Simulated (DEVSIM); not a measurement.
Device: TiN/SiO2/p-Si capacitor, at 450 K.

```
layer (left to right)  material  thickness (nm)  Na (cm⁻³)
---------------------  --------  --------------  ---------
1                          SiO2            25.0          -
2                            Si            6900     6.9e15
```

Metal gate on the left, work function 4.7 eV. Fixed charge at the semiconductor interface -7.2e11 cm⁻² (in units of +e); no interface traps.

The device is made up for the run: typed textbook-type constants, with dimensions and the other settings drawn at random. Values at 300 K; Nc and Nv go as T^1.5, mobilities as T to minus their exponent, the gap by Varshni's rule with the affinity fixed.

```
parameter         SiO2        Si
----------------  ----  --------
gap (eV)             9     1.124
affinity (eV)      0.9      4.05
permittivity       3.9      11.7
Nc (cm⁻³)            -   2.86e19
Nv (cm⁻³)            -    3.1e19
Varshni α (eV/K)     -  0.000473
Varshni β (K)        -       636
```

Simulated with DEVSIM: 1D Poisson equation in equilibrium, Boltzmann statistics, complete ionisation; no quantum confinement or tunnelling. Metal contacts follow the ideal Schottky-Mott rule: no Fermi-level pinning, no interface dipoles.

Task: Tabulate band edges, carrier densities and field at 1.2 V on the gate.

Result: Energies count from the Fermi level of the right contact; mesh points crowd at the junctions.

```tsv
x (μm)	Ec (eV)	Ev (eV)	n (cm⁻³)	p (cm⁻³)	field (V/cm)
0.000	2.600	-6.400	< 1e2	< 1e2	400000
0.001656	2.667	-6.333	< 1e2	< 1e2	400000
0.005659	2.828	-6.173	< 1e2	< 1e2	400000
0.01409	3.167	-5.833	< 1e2	< 1e2	400000
0.02225	3.494	-5.506	< 1e2	< 1e2	400000
0.02457	3.588	-5.412	< 1e2	< 1e2	400000
0.02590	0.457	-0.624	4.0e14	5.8e12	23000
0.03083	0.468	-0.613	3.0e14	7.7e12	22000
0.04190	0.492	-0.590	1.6e14	1.4e13	21000
0.06894	0.544	-0.537	4.3e13	5.4e13	18000
0.1364	0.641	-0.441	3.5e12	6.6e14	11000
0.4184	0.730	-0.351	3.5e11	6.7e15	210
1.009	0.732	-0.350	3.4e11	6.9e15	≈ 0
2.484	0.732	-0.350	3.4e11	6.9e15	≈ 0
5.544	0.732	-0.350	3.4e11	6.9e15	≈ 0
6.373	0.732	-0.350	3.4e11	6.9e15	≈ 0
6.704	0.732	-0.350	3.4e11	6.9e15	≈ 0
6.840	0.732	-0.350	3.4e11	6.9e15	≈ 0
6.901	0.732	-0.350	3.4e11	6.9e15	≈ 0
6.916	0.732	-0.350	3.4e11	6.9e15	≈ 0
6.922	0.732	-0.350	3.4e11	6.9e15	≈ 0
6.925	0.732	-0.350	3.4e11	6.9e15	≈ 0
```
